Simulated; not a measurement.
Slab thickness and the (001) surface of tetragonal MoSi2: the same Si-terminated face, mesh and vacuum, all atoms relaxed in the 1x1 cell under the symmetry of the ideal cut; the real face may buckle or reconstruct.

Host crystal: tetragonal MoSi2, a metal or without a clear band gap (PBE).

Computed with PBE (plane waves to 420 eV, PAW). The costs are too rough to rank slabs of similar size.

```csv
atoms,thickness (Å),γ (J/m²),"work function, top face (eV)",rough cost
6,6.3,(withheld),(withheld),very roughly 30 core-seconds
9,10.3,2.32,4.46,roughly 2.4 core-minutes
12,14.2,2.32,4.46,roughly 90 core-seconds
15,18.2,2.32,4.47,very roughly 2.1 core-minutes
21,26.0,2.32,4.46,very roughly 4 core-minutes
27,33.9,2.32,4.46,about 7 core-minutes (a rough figure)
```

### Question
Fill in the missing entries.

### Answer

- 6, γ (J/m²): 2.27
- 6, work function, top face (eV): 4.45

### Question
Read off the completed table: from which thickness on does the surface energy stay within 0.03 J/m² of the thickest slab's?

### Answer
from 9 atoms on.
